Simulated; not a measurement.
Response to strain in CdSe

The reference is CdSe in the zinc blende structure (space group F-43m, No. 216).

```
CdSe
1.0
    0.00000     3.04079     3.04079
    3.04079     0.00000     3.04079
    3.04079     3.04079     0.00000
Cd Se
1 1
Cartesian
  0.00000   0.00000   0.00000
  1.52039   1.52039   1.52039
```

Cartesian axes are those of the cell as printed.

Strains are applied to the cell and any free atomic positions relax; under biaxial strain the out-of-plane vector relaxes too.

All numbers come from PBEsol (PAW; 420 eV plane waves; no spin-orbit coupling).

| biaxial strain, plane normal [111], relaxed out of plane (%) | out-of-plane strain (%) |
|---|---|
| -2.5 | 2.29 |
| -2.08 | 1.91 |
| -1.67 | 1.53 |
| -1.25 | 1.14 |
| -0.83 | 0.76 |
| -0.42 | ? |
| 0 | 0.00 |

### Question
Fit ε⊥ = −νε + γε² (strains in %) to the rows shown and predict the withheld row.

### Answer
Least squares on the printed values gives ν = 0.91 (the biaxial Poisson response) and γ = 0.001 (largest residual 0.00 %); this predicts 0.38 %, and the run gives 0.39 %, in agreement.

Stability against distortions was not tested.
